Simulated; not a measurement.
Data:

End structure of a slab of composition MoS2 (24 atoms a cell, 45.1 Å from the lowest to the highest atom), a constructed model, named by its composition alone, at the in-plane lattice given:

```
CELL_PARAMETERS angstrom
      3.16300     0.00000     0.00000
     -1.58150     2.73924     0.00000
      0.00000     0.00000    63.00000
ATOMIC_POSITIONS crystal
  S  0.00000 0.00000 0.13326
  Mo 0.66667 0.33333 0.15808
  S  0.00000 0.00000 0.18287
  S  0.66667 0.33333 0.22855
  Mo 0.33333 0.66667 0.25330
  S  0.66667 0.33333 0.27809
  S  0.33333 0.66667 0.32363
  Mo 0.00000 0.00000 0.34838
  S  0.33333 0.66667 0.37316
  S  0.00000 0.00000 0.41871
  Mo 0.66667 0.33333 0.44346
  S  0.00000 0.00000 0.46824
  S  0.66667 0.33333 0.51378
  Mo 0.33333 0.66667 0.53853
  S  0.66667 0.33333 0.56331
  S  0.33333 0.66667 0.60885
  Mo 0.00000 0.00000 0.63360
  S  0.33333 0.66667 0.65838
  S  0.00000 0.00000 0.70393
  Mo 0.66667 0.33333 0.72868
  S  0.00000 0.00000 0.75347
  S  0.66667 0.33333 0.79916
  Mo 0.33333 0.66667 0.82392
  S  0.66667 0.33333 0.84876
```

Set-up: 24 atoms; mesh 9x9x1; 0.025 eV smearing; dipole correction on; all atoms relaxed; held to the start's symmetry, so lower structures may exist; no spin, no spin-orbit, no U.

Problem. What gap of the slab on its k-mesh does PBE with D3(BJ) dispersion run with an electronic-structure code give?

Solution. 0.52 eV

Problem. What is the computed highest filled level below the top vacuum level (PBE with D3(BJ) dispersion)?

Solution. 5.29 eV
